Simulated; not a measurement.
WIr3 (P6_3/mmc), PBEsol, DFPT electron-phonon coupling, linearised Boltzmann equation. Phonon-limited resistivity 18.0 μΩ·cm at 300 K along x (a = (5.49, 0.00, 0.00) Å; b = (-2.74, 4.75, 0.00) Å; c = (0.00, 0.00, 4.38) Å), 24.5 μΩ·cm at 400 K, current-weighted mean free path 7.4 nm, Drude plasma energy 4.79 eV.

Estimate the resistivity of a 40 nm square wire with diffuse walls from ρ ≈ ρ₀(1 + 3ℓ/4d).

1 + 0.75 × 7.4/40 = 1.14, so ρ ≈ 20.5 μΩ·cm and a line 1 μm long has 128 Ω. The formula is the free-electron limit for d well above ℓ; grain boundaries add to it.

What is the classical skin depth at 1 GHz (nonmagnetic, μ₀ = 1.257×10⁻⁶ H/m)?

δ = √(ρ/(π f μ₀)) = 6750 nm.

Estimate the electronic thermal conductivity at 300 K by the Wiedemann-Franz law (L₀ = 2.44×10⁻⁸ W·Ω/K²).

L₀T/ρ = 2.44×10⁻⁸ × 300/(18.0×10⁻⁸) = 40.7 W/(m·K). Inelastic scattering puts the true Lorenz number somewhat under L₀ near and below the Debye temperature.

A metal at this level (no band gap). Only scattering by harmonic phonons is included (no impurities, grain boundaries, electron-electron scattering or thermal expansion). Spin-orbit coupling is left out, which matters with elements this heavy. Halving the electron mesh (20x20x20) moves the resistivity by up to 6 % at 300 K, the mean free path by up to 3 %. Smearing 0.20 eV; phonons on a 3x3x3 q mesh, which this run doesn't test.

Computed structure with no diffraction record at hand here (it may be known, metastable or hypothetical): WIr3 (P6_3/mmc).
